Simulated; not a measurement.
## Ca2FeH6, response to strain

Start from Ca2FeH6 (space group Fm-3m, No. 225; a = 6.929 Å; non-magnetic; a cell from a computed database, its experimental status unchecked). Axes: x, y, z lie along the cube axes.

Strains are applied to the cell and any free atomic positions relax; under biaxial strain the out-of-plane vector relaxes too.

All numbers come from DFT with PBEsol, PAW potentials and a 420 eV plane-wave cutoff, scalar-relativistic without spin-orbit coupling.

Notes on the quantities. pressure: mean of the normal stresses, compression positive; energy relative to the base: free energy F.

| change | gap character | pressure | smallest direct gap | energy relative to the base |
|---|---|---|---|---|
| base | indirect, W → X | -0.01 GPa | 1.37 eV | 0 meV/atom |
| biaxial strain +2.60 %, plane normal [001], relaxed out of plane | indirect, M → X | -2.47 GPa | 1.31 eV | +5.8 meV/atom |
| biaxial strain −3.38 %, plane normal [110], relaxed out of plane | indirect, X → T | [?] | 1.38 eV | [?] |
| isotropic strain +0.66 % | indirect, W → X | -1.23 GPa | 1.35 eV | +0.7 meV/atom |
| uniaxial strain ε_xx = −0.45 % | indirect, R → X | 0.26 GPa | 1.37 eV | +0.1 meV/atom |
| uniaxial strain ε_xx = +3.37 % | indirect, P → M | -1.99 GPa | 1.30 eV | +4.4 meV/atom |
| uniaxial strain ε_yy = +0.86 % | indirect, P → M | -0.56 GPa | 1.35 eV | +0.3 meV/atom |
| tensor shear ε_yz = −3.10 % | indirect, W → X | 0.16 GPa | 1.36 eV | +4.6 meV/atom |

Q: What belongs in the blanks?

A: 
- biaxial strain −3.38 %, plane normal [110], relaxed out of plane, pressure: 3.46 GPa
- biaxial strain −3.38 %, plane normal [110], relaxed out of plane, energy relative to the base: +9.7 meV/atom

No phonon test of stability was made. Starting moments died away, wholly or in part, for the base; another magnetic solution may exist. All final runs are without spin polarisation. Labels are those of the standard path for the cell's own space group.
